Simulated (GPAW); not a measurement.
Input and output of a self-consistent single point for a (001) slab of Hf (cut from a parent of space group no. 194; 2 atoms in the cell) (GPAW).

Computed with PBE, GPAW PAW datasets PBE (gpaw-data 1.0.1) (plane waves; GPAW).

```
CELL_PARAMETERS angstrom
      3.20595     0.00000     0.00000
     -1.60298     2.77643     0.00000
      0.00000     0.00000    16.53760
ATOMIC_POSITIONS crystal
  Hf 0.66667 0.33333 0.42328
  Hf 0.33333 0.66667 0.57672
```

Reference input (self-consistent single point, DFT PBE, plane waves, GPAW PAW datasets PBE (gpaw-data 1.0.1)): mode = pw; ecut = 600 eV; xc = PBE; kpts = 6 6 1; mesh shift (steps) = 0 0 0; occupations.name = fermi-dirac; occupations.width = 0.1 eV; nbands = -8; convergence.density = 1e-05 e/electron; convergence.energy = 1e-05 eV/electron; symmetry.symmorphic = false; symmetry.tolerance = 0.0005. This run's input differs from it in these lines:

```diff
@@ -14,3 +14,3 @@
             xc='PBE',
-            kpts={'size': (6, 6, 1), 'gamma': True},
+            kpts={'size': (10, 10, 1), 'gamma': True},
             occupations={'name': 'fermi-dirac', 'width': 0.1},
```

Output (repeated stretches shortened):

```
     iter     time        total  log10-change:
                         energy   eigst   dens
iter:   1 --:--:--   -13.741541
iter:   2 --:--:--   -13.486509   -1.12  -1.14
iter:   3 --:--:--   -13.157879   -0.69  -1.20
iter:   4 --:--:--   -13.104529   -1.63  -1.41
iter:   5 --:--:--   -13.036941   -1.30  -1.43
   [... 2 lines left out ...]
iter:   8 --:--:--   -13.006761   -3.20  -2.34
iter:   9 --:--:--   -13.008037   -3.22  -2.65
iter:  10 --:--:--   -13.006579   -3.23  -2.68
iter:  11 --:--:--   -13.006547   -4.02  -3.39
iter:  12 --:--:--   -13.006541c  -4.09  -3.43
iter:  13 --:--:--   -13.006469c  -4.67  -3.21
iter:  14 --:--:--   -13.006465c  -4.87  -3.52
iter:  15 --:--:--   -13.006506c  -4.93  -3.81
iter:  16 --:--:--   -13.006497c  -5.51  -3.81
   [... 2 lines left out ...]
iter:  19 --:--:--   -13.006493c  -6.29  -4.38
iter:  20 --:--:--   -13.006491c  -6.46  -4.51
iter:  21 --:--:--   -13.006492c  -6.89  -4.78
iter:  22 --:--:--   -13.006493c  -7.15  -4.98
iter:  23 --:--:--   -13.006494c  -7.42c -5.09c
Converged after 23 iterations.

Dipole moment: (0.000000, -0.000000, -0.000000) |e|*Ang

Energy contributions relative to reference atoms: (reference = -819772.230551)

Kinetic:         -2.463957
Potential:       +1.005043
External:        +0.000000
XC:             -10.503347
Entropy (-ST):   -0.142642
Local:           -0.972912
SIC:             +0.000000
--------------------------
Free energy:    -13.077815
Extrapolated:   -13.006494

Showing only first 2 kpts
 Kpt  Band  Eigenvalues  Occupancy
  0    10      0.01726    1.66433
  0    11      0.48333    0.08961
  0    12      0.89555    0.00152
  0    13      1.40263    0.00001

  1    10     -0.01304    1.74071
  1    11      0.37658    0.24008
  1    12      0.84029    0.00264
  1    13      1.18767    0.00008

Fermi level: 0.17737

No gap
No difference between direct/indirect transitions
Energy (eV): -13.006494

Forces in eV/Ang:
  0 Hf   -0.00000    0.00000    1.14404
  1 Hf   -0.00000    0.00000   -1.14404

Stress tensor:
     0.014722     0.000000     0.000000
     0.000000     0.014722     0.000000
     0.000000     0.000000     0.019733
Stress (GPa, Voigt): [2.3587 2.3587 3.1616 0.     0.     0.    ]
```

The run converged in 23 iterations. GPAW prints stress with tension positive. Against the reference run the free energy falls by 14.8 meV/atom and the largest force goes from 1.088 to 1.144 eV/Å.

The starting cell has typed, rounded lattice constants, without a prior relaxation at this level. The slab is cut from that crystal, and its faces are unrelaxed. Its lattice was rescaled by up to half a per cent. Forces in this geometry exceed 1 eV/Å.

Cost on one core of a shared machine: roughly 30 s.
